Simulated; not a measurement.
TlBr, response to strain

Base system: TlBr in the CsCl type structure (space group Pm-3m, No. 221; a = 3.9145 Å). Axes: x, y, z lie along the cube axes.

Strains are applied to the cell and any free atomic positions relax; under biaxial strain the out-of-plane vector relaxes too.

Calculations: Kohn–Sham DFT with the PBEsol functional, run with PAW and 420 eV plane waves, no SOC.

Candidates:
(a) biaxial strain +1.25 %, plane normal [111], relaxed out of plane
(b) biaxial strain −1.67 %, plane normal [111], relaxed out of plane
(c) biaxial strain −2.50 %, plane normal [111], relaxed out of plane
(d) biaxial strain −2.08 %, plane normal [111], relaxed out of plane

Notes on the quantities. energy relative to the base: free energy F.

Q: Order them by energy relative to the base, lowest first.

A: (a) biaxial strain +1.25 %, plane normal [111], relaxed out of plane (+1.2 meV/atom), (b) biaxial strain −1.67 %, plane normal [111], relaxed out of plane (+2.1 meV/atom), (d) biaxial strain −2.08 %, plane normal [111], relaxed out of plane (+3.3 meV/atom), (c) biaxial strain −2.50 %, plane normal [111], relaxed out of plane (+4.8 meV/atom)

No phonon test of stability was made.
